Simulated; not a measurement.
A computed series for Ti3Al: response to strain

Base system: Ti₃Al (space group P6_3/mmc, No. 194).

```yaml
crystal:
  lattice:
    - [5.75530, 0.00000, 0.00000]
    - [-2.87765, 4.98424, 0.00000]
    - [0.00000, 0.00000, 4.65460]
  atoms:
    - { symbol: Ti, position: [0.83025, 0.66050, 0.25000] }
    - { symbol: Ti, position: [0.16975, 0.83025, 0.75000] }
    - { symbol: Ti, position: [0.33950, 0.16975, 0.25000] }
    - { symbol: Ti, position: [0.16975, 0.33950, 0.75000] }
    - { symbol: Ti, position: [0.83025, 0.16975, 0.25000] }
    - { symbol: Ti, position: [0.66050, 0.83025, 0.75000] }
    - { symbol: Al, position: [0.33333, 0.66667, 0.25000] }
    - { symbol: Al, position: [0.66667, 0.33333, 0.75000] }
```

Cartesian axes are those of the cell as printed.

Strains are applied to the cell and any free atomic positions relax; under biaxial strain the out-of-plane vector relaxes too; under stress the whole cell relaxes.

Levels (PAW, earlier PAW set): PBE (420 eV, no SOC); r2SCAN (500 eV, no SOC).

The base cell above is that of PBE; each level relaxes its own structures.

Notes on the quantities. energy relative to the base: free energy F.

| case | energy relative to the base, PBE | energy relative to the base, r2SCAN |
|---|---|---|
| biaxial strain −4.07 %, plane normal [001], relaxed out of plane | +47 meV/atom | +49 meV/atom |
| biaxial strain −1.35 %, plane normal [001], relaxed out of plane | +4.7 meV/atom | +5.0 meV/atom |
| biaxial strain −1.30 %, plane normal [001], relaxed out of plane | +4.4 meV/atom | +4.6 meV/atom |
| isotropic strain −0.82 % | +3.7 meV/atom | +3.9 meV/atom |
| isotropic strain +0.49 % | +1.3 meV/atom | +1.3 meV/atom |
| isotropic strain +5.44 % | +137 meV/atom | +145 meV/atom |
| uniaxial strain ε_xx = −2.67 % | +7.4 meV/atom | +7.8 meV/atom |
| uniaxial strain ε_yy = −1.37 % | +1.9 meV/atom | +2.0 meV/atom |
| uniaxial strain ε_yy = −1.15 % | +1.3 meV/atom | +1.4 meV/atom |
| uniaxial strain ε_zz = −1.46 % | +2.6 meV/atom | +2.8 meV/atom |
| strain tensor (xx, yy, zz, yz, xz, xy) = (+0.03, +0.55, −0.98, −0.90, −0.57, −0.58) % | +2.9 meV/atom | +3.1 meV/atom |
| uniaxial stress, 1 GPa tension along x | +0.4 meV/atom | +0.3 meV/atom |

The two levels differ by at most about 7.8 meV/atom. Near ties aside, they put the cases in the same order.

Stability under load was not tested beyond the relaxation. The final runs are not spin-polarised.
